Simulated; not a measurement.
The reference is Ag in the fcc (Cu type) structure (space group Fm-3m, No. 225; a = 4.1483 Å; relaxed with 0.1 eV smearing). Axes: x, y, z lie along the cube axes.

Computed with PBE, PAW, 420 eV (without spin-orbit coupling).

Base values:

| Item | Result |
|---|---|
| Shortest interatomic distance | 2.933 Å |

The change: tensor shear ε_yz = −1.59 % (engineering shear γ = -0.0318), atoms relaxed at fixed cell.

Problem. Estimate the effect on the energy relative to the base, stress and shortest interatomic distance.

Solution. The energy increases by 2.2 meV/atom; the stress (xx, yy, zz, yz, xz, xy; compression positive) comes out as (0.0, 0.1, 0.1, 1.3, 0.0, 0.0) GPa; the shortest interatomic distance shrinks by 0.0466 Å (2.933 Å → 2.887 Å).

The cells carry an imposed strain or load. No phonon test of stability was made.
